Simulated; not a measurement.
Cubic perovskite RbZnF3 was calculated with PBE0+SOC (plane waves, PAW).

Settings: plane-wave cutoff 460 eV, 6×6×6 k mesh, Fermi–Dirac smearing 0.01 eV, PAW data made under PBE.

Cell (measured lattice):

Space group Pm-3m (No. 221); a = 4.122 Å, b = 4.122 Å, c = 4.122 Å, α = 90.00°, β = 90.00°, γ = 90.00°

```
atom  site  symmetry       x       y       z
----  ----  --------  ------  ------  ------
Rb      1a      m-3m  0.0000  0.0000  0.0000
Zn      1b      m-3m  0.5000  0.5000  0.5000
F       3c    4/mm.m  0.0000  0.5000  0.5000
```

Problem. Estimate the band gap and smallest direct gap on the k points sampled that the calculation returns.

Solution. 
band gap: 7.05 eV (on the SCF k mesh) (indirect)
smallest direct gap on the k points sampled: 8.30 eV

Note: cell and atoms aren't relaxed at this level (pressure 0.7 GPa).

The program is an electronic-structure code.
